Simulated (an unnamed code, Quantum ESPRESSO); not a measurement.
A Quantum ESPRESSO input for a relaxation of cell and atoms of CdH₂O₂ (P-3m1, 5 atoms in the cell) (DFT, PBEsol, plane waves, GBRV 1.5 ultrasoft (PBESOL) pseudopotentials):

```fortran
&CONTROL
   calculation = 'vc-relax'
   prefix = 'Cd(HO)2'
   outdir = './out'
   pseudo_dir = './'
   verbosity = 'high'
/
&SYSTEM
   ibrav = 0
   nat = 5
   ntyp = 3
   ecutwfc = 40
   ecutrho = 200
   occupations = 'fixed'
   nbnd = 19
/
&ELECTRONS
   conv_thr = 1.0e-11
   mixing_beta = 0.4
/
&IONS
/
&CELL
/
ATOMIC_SPECIES
Cd   112.4140  cd_pbesol_v1.uspp.F.UPF
H      1.0080  h_pbesol_v1.4.uspp.F.UPF
O     15.9990  o_pbesol_v1.2.uspp.F.UPF
ATOMIC_POSITIONS {bohr}
Cd    0.0000000000    0.0000000000    0.0000000000
H     3.2904701627    1.8997538342    4.7886607933
H     0.0000000000    3.7995076684    3.9028246018
O     3.2904701627    1.8997538342    6.6000532645
O     0.0000000000    3.7995076684    2.0914321306
K_POINTS {automatic}
9 9 6  0 0 0
CELL_PARAMETERS {angstrom}
   3.4824836465     0.0000000000     0.0000000000
  -1.7412418232     3.0159193061     0.0000000000
   0.0000000000     0.0000000000     4.5993360000
```

### Question
Translate this input to the unnamed code.

### Answer
This is the input that was run; spellings and numerical settings could be chosen otherwise.

Unnamed-code input:
```yaml
crystal:
  lattice:
    - [3.48248400, 0.00000000, 0.00000000]
    - [-1.74124200, 3.01591900, 0.00000000]
    - [0.00000000, 0.00000000, 4.59933600]
  atoms:
    - { symbol: Cd, position: [0.00000000, 0.00000000, 0.00000000] }
    - { symbol: H, position: [0.66666700, 0.33333300, 0.55096000] }
    - { symbol: H, position: [0.33333300, 0.66666700, 0.44904000] }
    - { symbol: O, position: [0.66666700, 0.33333300, 0.75937000] }
    - { symbol: O, position: [0.33333300, 0.66666700, 0.24063000] }
kpoints:
  mp_grid:
    grid: [9, 9, 6]
hamiltonian:
  xc: pbesol
  pseudopotentials:
    paw: { folder: ./paw }
    kind: paw
scf:
  occupations:
    method: fixed
relax:
  cell: {}
output:
  forces: true
  eigenvalues: true
  stress: true
```

Basis settings and potentials, where a program has them, do not carry over. This input uses DFT, PBEsol, plane waves, PAW files made with PBE.

The starting cell comes from a database of computed structures (which also holds hypothetical and non-ambient phases and stackings), without a prior relaxation at this level. Its lattice was rescaled by a random factor within 2.5 % of one.
